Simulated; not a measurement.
Functionals compared on the (111) surface of rock-salt HfC in its 1x1 cell (cut with top plane Hf, bottom plane C), outermost plane spacing 1.34 Å in the ideal cut, in the program (plane waves, PAW). The structure was relaxed with PBE; the other rows are single points on it, each with its references at the same level. Cutoff 420 eV (500 eV for r2SCAN). The surface energy is the mean of two unlike faces.

Slab: 10 atoms, C5Hf5, 12.1 Å thick at the start; k 13x13x1, smearing 0.1 eV, dipole-corrected; all atoms relaxed; held to the start's symmetry, so lower structures may exist; no spin, no spin-orbit, no U. These notes are the PBE run's.

```
functional  surface energy (J/m²)  work function of the top face (eV)          rough cost of the single point
----------  ---------------------  ----------------------------------  --------------------------------------
PBE                          5.24                                4.65                                       –
LDA                           ___                                 ___  about 27 core-seconds (a rough figure)
PBEsol                       5.49                                4.71          around 29 core-seconds (rough)
RPBE                         5.05                                4.56  about 30 core-seconds (a rough figure)
r2SCAN                       5.70                                4.81                 roughly 60 core-seconds
```

Problem. Fill in the missing entries.

Solution. 
- LDA, surface energy (J/m²): 5.63
- LDA, work function of the top face (eV): 4.81

The program is a quantum-chemistry and plane-wave code.
